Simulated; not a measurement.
**Band gap of CsCl-type KF (model structure) at several levels of theory**

No measured value is used here.

```
level (code)     value (eV)  cell (Å³/atom)
---------------  ----------  --------------
LDA           7.22           14.66
PBEsol        6.66           16.02
r²SCAN        7.72           16.07
HSE06         8.60           16.71
PBE0           [?]           16.07
```

Task: Fill in the missing entries.

Result: 
- PBE0, value (eV): 9.68

Computed values are for a static lattice.  LDA, PBEsol, r²SCAN, HSE06, PBE0: the gap is read on the k mesh or supercell of the run alone and can be too large. Values are at the level's own equilibrium cell; PBE0 at the r²SCAN cell. K meshes differ between the levels. The program's density-functional and Hartree–Fock values are scalar-relativistic unless marked +SOC, with PAW data made under PBE.

A model structure was made by putting elements into a prototype or built by hand; it is no filed structure, need not be a known phase, and can be a saddle point held by its symmetry.
